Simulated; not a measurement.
Starting structure for Ti on monolayer 1H MoS2, one in a 3x3 cell, started at the site 'bridge S-S (span 3.2 Å)'.

Host crystal: monolayer 1H MoS2, with a band gap (PBE, scalar-relativistic without spin-orbit coupling).

```xyz
28
Lattice="9.5540 0.0000 0.0000 -4.7770 8.2740 0.0000 0.0000 0.0000 22.5000" Properties=species:S:1:pos:R:3 pbc="T T T"
Mo     0.0000     1.8387    11.2500
Mo    -1.5923     4.5967    11.2500
Mo    -3.1847     7.3546    11.2500
Mo     3.1847     1.8387    11.2500
Mo     1.5923     4.5967    11.2500
Mo     0.0000     7.3546    11.2500
Mo     6.3693     1.8387    11.2500
Mo     4.7770     4.5967    11.2500
Mo     3.1847     7.3546    11.2500
S      1.5923     0.9193    12.8127
S      0.0000     3.6773    12.8127
S     -1.5923     6.4353    12.8127
S      4.7770     0.9193    12.8127
S      3.1847     3.6773    12.8127
S      1.5923     6.4353    12.8127
S      7.9616     0.9193    12.8127
S      6.3693     3.6773    12.8127
S      4.7770     6.4353    12.8127
S      1.5923     0.9193     9.6873
S      0.0000     3.6773     9.6873
S     -1.5923     6.4353     9.6873
S      4.7770     0.9193     9.6873
S      3.1847     3.6773     9.6873
S      1.5923     6.4353     9.6873
S      7.9616     0.9193     9.6873
S      6.3693     3.6773     9.6873
S      4.7770     6.4353     9.6873
Ti    -0.7962     2.2983    15.0127
```

Calculation: PBE (plane waves to 420 eV, PAW).

Set-up: 28 atoms; mesh 2x2x1; 0.01 eV smearing; dipole correction on; 1 atoms held, the rest relaxed; no symmetry held; spin-polarised, no spin-orbit, no U, no dispersion correction. Held atoms (counted from 1): 5.

Question: Which atoms move most when this structure relaxes, how far, and what energy is gained?

Answer: the energy falls by 1.04 eV. The run ends with a moment of 4.0 μB a cell. At the end it is bonded to Mo + 3 S. In PBE this state lies 0.09 eV over the lowest of the starts that converged ('hollow S-S-S'). Moves over a fifth of the largest (Å, atoms counted from 1):

```
atom    Δx     Δy     Δz
----  ----  -----  -----
Ti28  0.79  -0.47  -0.78
```

Path of the relaxation:

| step | E − E_final (eV) | largest force component (eV/Å) |
|---|---|---|
| 1 | 1.040 | 1.025 |
| 2 | 0.828 | 0.808 |
| 4 | 0.619 | 0.461 |
| 5 | 0.473 | 0.577 |
| 6 | 0.222 | 0.999 |
| 7 | 0.044 | 0.668 |
| 9 | 0.001 | 0.058 |
| 10 | 0.000 | 0.025 |
